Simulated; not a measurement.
**A computed series for SiC: response to strain**

The reference is SiC in the wurtzite structure (space group P6_3mc, No. 186; a = 3.092 Å, c = 5.074 Å). Axes: x lies along a and z along c of the hexagonal cell.

Strains are applied to the cell and any free atomic positions relax.

Calculations: PBE, scalar-relativistic without spin-orbit coupling.

Candidates:
(a) tensor shear ε_xz = +2.00 %
(b) tensor shear ε_xz = +1.33 %
(c) tensor shear ε_xz = +1.00 %

Base values:

```
Quantity   Result
--------  -------
Band gap  2.31 eV
```

Task: Order them by band gap, lowest first.

Result: (a) tensor shear ε_xz = +2.00 % (2.20 eV), (b) tensor shear ε_xz = +1.33 % (2.25 eV), (c) tensor shear ε_xz = +1.00 % (2.27 eV)

Whether these cells are dynamically stable was not tested.
